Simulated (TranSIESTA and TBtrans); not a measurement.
Junction: cross-conjugated triene held by thiolate S between the apex atoms of two Al(100) rods. Leads: fcc Al rod along [100], layers of 5 and 4 atoms, a = 4.04 Å. Geometry: as built, not relaxed. Transport runs along z; the first 18 and the last 18 of the 83 atoms are the lead cells, repeated to infinity.

```xyz
83
Lattice="14.633 0.000 0.000 0.000 14.633 0.000 0.000 0.000 41.295" Properties=species:S:1:pos:R:3 pbc="F F T"
Al     7.317     7.317     0.000
Al    10.173     7.317     0.000
Al     7.317    10.173     0.000
Al     4.460     7.317     0.000
Al     7.317     4.460     0.000
Al     8.745     8.745     2.020
Al     5.888     8.745     2.020
Al     8.745     5.888     2.020
Al     5.888     5.888     2.020
Al     7.317     7.317     4.040
Al    10.173     7.317     4.040
Al     7.317    10.173     4.040
Al     4.460     7.317     4.040
Al     7.317     4.460     4.040
Al     8.745     8.745     6.060
Al     5.888     8.745     6.060
Al     8.745     5.888     6.060
Al     5.888     5.888     6.060
Al     7.317     7.317     8.080
Al    10.173     7.317     8.080
Al     7.317    10.173     8.080
Al     4.460     7.317     8.080
Al     7.317     4.460     8.080
Al     8.745     8.745    10.100
Al     5.888     8.745    10.100
Al     8.745     5.888    10.100
Al     5.888     5.888    10.100
Al     7.317     7.317    12.120
Al    10.173     7.317    12.120
Al     7.317    10.173    12.120
Al     4.460     7.317    12.120
Al     7.317     4.460    12.120
Al     8.745     8.745    14.140
Al     5.888     8.745    14.140
Al     8.745     5.888    14.140
Al     5.888     5.888    14.140
Al     7.317     7.317    16.160
S      7.075     8.941    17.770
C      7.228     7.748    19.094
C      6.147     7.133    19.576
C      6.217     6.109    20.647
C      5.318     5.122    20.647
C      7.243     6.135    21.718
C      7.754     7.269    22.201
S      8.957     7.227    23.525
H      8.217     7.526    19.474
H      5.187     7.336    19.116
H      5.330     4.355    21.412
H      4.553     5.062    19.882
H      7.534     5.198    22.179
H      7.441     8.232    21.821
Al     7.317     7.317    25.135
Al     8.745     8.745    27.155
Al     5.888     8.745    27.155
Al     8.745     5.888    27.155
Al     5.888     5.888    27.155
Al     7.317     7.317    29.175
Al    10.173     7.317    29.175
Al     7.317    10.173    29.175
Al     4.460     7.317    29.175
Al     7.317     4.460    29.175
Al     8.745     8.745    31.195
Al     5.888     8.745    31.195
Al     8.745     5.888    31.195
Al     5.888     5.888    31.195
Al     7.317     7.317    33.215
Al    10.173     7.317    33.215
Al     7.317    10.173    33.215
Al     4.460     7.317    33.215
Al     7.317     4.460    33.215
Al     8.745     8.745    35.235
Al     5.888     8.745    35.235
Al     8.745     5.888    35.235
Al     5.888     5.888    35.235
Al     7.317     7.317    37.255
Al    10.173     7.317    37.255
Al     7.317    10.173    37.255
Al     4.460     7.317    37.255
Al     7.317     4.460    37.255
Al     8.745     8.745    39.275
Al     5.888     8.745    39.275
Al     8.745     5.888    39.275
Al     5.888     5.888    39.275
```

Run with TranSIESTA and TBtrans (open boundaries, self-consistent; PseudoDojo norm-conserving potentials, scalar-relativistic): PAO.BasisSize SZP, PAO.EnergyShift 0.15 eV, XC.Authors PBE, Mesh.Cutoff 150 Ry, ElectronicTemperature 300 K, TS.Voltage 0.0 eV, TBT.Elecs.Eta 0.001 eV, no spin polarisation.

Energies count from the leads' Fermi level. Transmissions are for one spin of a degenerate pair. The energy step is 0.02 eV; narrower resonances are cut or missed.

| E (eV) | T |
|---|---|
| -0.20 | 0.000808 |
| -0.16 | 0.000736 |
| -0.12 | 0.000663 |
| -0.08 | 0.000593 |
| -0.04 | 0.000528 |
| 0.00 | 0.000478 |
| 0.04 | 0.000535 |
| 0.08 | 0.000757 |
| 0.12 | 0.000839 |
| 0.16 | 0.000898 |
| 0.20 | 0.000950 |

### Question
Give the zero-bias conductance in μS and the resistance at 300 K.

### Answer
At the Fermi level T = 0.000478. Averaged with −∂f/∂E over the full grid (kT = 25.9 meV) it is 0.000538. With G0 = 2e²/h = 77.48 μS, G = 0.0417 μS and R = 1/G = 24000 kΩ.

### Question
The eigenchannels at the Fermi level transmit 0.000229, 0.000213, 3.61e-5. What Fano factor of the shot noise follows at low temperature and bias?

### Answer
F = Σ τ(1 − τ)/Σ τ = 0.000478/0.000478 = 1.00.

The leads' channel count changes near 0.03 eV, within the thermal window, so values at the Fermi level hang on where that band edge falls. Semilocal functionals put molecular levels too close to the Fermi level and tend to overestimate such conductances.
